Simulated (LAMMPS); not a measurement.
Melts of Au (fcc) with 50 % of Au sites Pd cooled to 300 K at several rates.

Model: classical MD, pair style eam, the elements' _u3.eam files (universal-3 set of Foiles, Baskes and Daw), run in LAMMPS.

```
cooling rate (K/s)  energy above the crystal                state                  density  coordination number of Au by Pd        rough cost
------------------  ------------------------  -------------------  -----------------------  -------------------------------  ----------------
1e+12                          0.021 eV/atom         crystallised  15.7 g/cm³ (one sample)         6.54 (counted to 3.54 Å)   70 core-minutes
1e+13                          0.059 eV/atom  partly crystallised  15.6 g/cm³ (one sample)         6.73 (counted to 3.62 Å)    4 core-minutes
1e+14                          0.071 eV/atom                glass  15.5 g/cm³ (one sample)         6.79 (counted to 3.66 Å)  2.4 core-minutes
```

The sample crystallised at 1e+12 K/s is still highly defective: only about half of its atoms have the 12 neighbours of perfect fcc, so its coordination number isn't that of a sound crystal.

Costs are rough and include melting and analysis. The jump from 4 to 70 core-minutes overstates the added work: cooling ten times slower takes at most ten times the steps.

Caution (rows 1e+12; 1e+13): the cell keeps the atom count and shape of the starting crystal, which eases freezing.
